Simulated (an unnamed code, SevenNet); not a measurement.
GaS (P6₃/mmc, No. 194; start mp-556742): properties by level of theory

| level (code) | lattice constant a (Å) | lattice parameter c (Å) |
|---|---|---|
| SevenNet-0 (SevenNet) | (withheld) | (withheld) |
| SevenNet-l3i5 (SevenNet) | 3.631 | 17.098 |
| LDA (unnamed code) | 3.540 | (withheld) |
| PBE (unnamed code) | 3.629 | (withheld) |
| PBEsol (unnamed code) | 3.569 | (withheld) |

Problem. Complete the blanks.

Solution. 
- SevenNet-0 (SevenNet), lattice constant a (Å): 3.635
- SevenNet-0 (SevenNet), lattice parameter c (Å): 17.404
- LDA (unnamed code), lattice parameter c (Å): 15.112
- PBE (unnamed code), lattice parameter c (Å): 17.823
- PBEsol (unnamed code), lattice parameter c (Å): 16.158

Caveats: the relaxation could not lower the start's symmetry, so the cell can be a saddle point above a distorted one (SevenNet-0, SevenNet-l3i5, LDA, PBE, PBEsol). The unnamed code's density-functional and Hartree–Fock values are scalar-relativistic unless marked +SOC, with PAW data made under PBE.

Static lattice: no zero-point or thermal effects.

A start named mp-… is a Materials Project structure, which can be a computed phase never made.
